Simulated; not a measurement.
Levels about the highest filled one of amorphous Zn$_{48}$O$_{30}$N$_{12}$ (90 atoms in a cell of 1208 Å³, 5.20 g/cm³; zone centre alone, so wide bands show as single levels with stretches between that a denser mesh fills), at the geometry that PBE relaxed, where it gives 1.3 GPa on a denser mesh. Exact exchange is cut at the faces of this small cell, which leaves a finite-size error. The participation number counts the atoms over which a state spreads; weights are charges in smoothed Voronoi cells. The levels come from a single point, so bond lengths are those of that geometry. Method of the levels: HSE06, scalar-relativistic without spin-orbit coupling. Sampling: the zone centre alone; Fermi-Dirac width 0.02 eV; no spin polarisation. The spacing of 0.99 eV between the highest filled and lowest empty level is far above the smearing width, but it should not be read as a band gap: the filled levels at -0.92 and -0.21 eV are spread out and weighted on Zn much like the empty ones, which suggests that conduction-like states are filled and that the spacing comes from the small cell at the zone centre alone.

A CHGNet melt-quench gave the starting glass, which DFT then relaxed. O and N atoms were pushed apart under 1.9 Å during the dynamics, to hinder bonds among them. The hot cell started wider than the set density and was brought back towards it in steps. It is the lowest in DFT energy of 4 quenches. It is a model cell: composition and starting density were chosen by hand, and all elements were melted together. No dispersion term was used. Its density stayed at the set value of 5.20 g/cm³. Cooling (nominally 400 K/ps over its main leg) ran many orders faster than in experiment, which tends to leave more defects and strain. A cell of this size samples the disorder only roughly. The volume was held where the preparation left it and the shape relaxed, at a PBE pressure of 1.3 GPa. Stress components on the final sampling reach 1.4 GPa. On a 2×2×2 Γ-centred mesh force components of up to 0.25 eV/Å stay, since the relaxation ran on the zone centre alone.

```json
[
 {"E - E(highest filled), eV": "-1.49", "filling": "filled", "participation number": "8.2", "largest on": "N, 5 neighbours", "weight Zn": "0.26", "weight N": "0.52", "weight O": "0.22"},
 {"E - E(highest filled), eV": "-1.37", "filling": "filled", "participation number": "10.3", "largest on": "N, 4 neighbours", "weight Zn": "0.29", "weight N": "0.59", "weight O": "0.13"},
 {"E - E(highest filled), eV": "-1.23", "filling": "filled", "participation number": "7.5", "largest on": "N, 4 neighbours", "weight Zn": "0.29", "weight N": "0.59", "weight O": "0.12"},
 {"E - E(highest filled), eV": "-0.92", "filling": "filled", "participation number": "39.7", "largest on": "Zn, 4 neighbours", "weight Zn": "0.58", "weight N": "0.15", "weight O": "0.27"},
 {"E - E(highest filled), eV": "-0.41", "filling": "filled", "participation number": "6.4", "largest on": "N, 6 neighbours", "weight Zn": "0.31", "weight N": "0.60", "weight O": "0.09"},
 {"E - E(highest filled), eV": "-0.21", "filling": "filled", "participation number": "22.3", "largest on": "Zn, 4 neighbours", "weight Zn": "0.53", "weight N": "0.22", "weight O": "0.25"},
 {"E - E(highest filled), eV": "0.00", "filling": "filled", "participation number": "7.0", "largest on": "N, 4 neighbours", "weight Zn": "0.32", "weight N": "0.55", "weight O": "0.13"},
 {"E - E(highest filled), eV": "0.99", "filling": "empty", "participation number": "43.9", "largest on": "Zn, 3 neighbours", "weight Zn": "0.62", "weight N": "0.14", "weight O": "0.24"},
 {"E - E(highest filled), eV": "1.75", "filling": "empty", "participation number": "30.2", "largest on": "Zn, 2 neighbours", "weight Zn": "0.57", "weight N": "0.15", "weight O": "0.28"},
 {"E - E(highest filled), eV": "1.82", "filling": "empty", "participation number": "44.7", "largest on": "Zn, 3 neighbours", "weight Zn": "0.56", "weight N": "0.20", "weight O": "0.24"},
 {"E - E(highest filled), eV": "2.01", "filling": "empty", "participation number": "51.4", "largest on": "Zn, 2 neighbours", "weight Zn": "0.58", "weight N": "0.16", "weight O": "0.27"},
 {"E - E(highest filled), eV": "2.30", "filling": "empty", "participation number": "46.7", "largest on": "Zn, 4 neighbours", "weight Zn": "0.56", "weight N": "0.19", "weight O": "0.25"},
 {"E - E(highest filled), eV": "2.40", "filling": "empty", "participation number": "40.1", "largest on": "Zn, 4 neighbours", "weight Zn": "0.63", "weight N": "0.14", "weight O": "0.23"},
 {"E - E(highest filled), eV": "2.53", "filling": "empty", "participation number": "54.2", "largest on": "Zn, 4 neighbours", "weight Zn": "0.54", "weight N": "0.17", "weight O": "0.28"}
]
```

Most localised among these is the filled level at -0.41 eV, on a N atom, which has 6 neighbours (N 1.50 Å, Zn 1.94 Å, Zn 2.01 Å, Zn 2.05 Å, Zn 2.34 Å, Zn 2.61 Å). The shortest of these is an N–N bond, present in this cell despite the push during the dynamics.
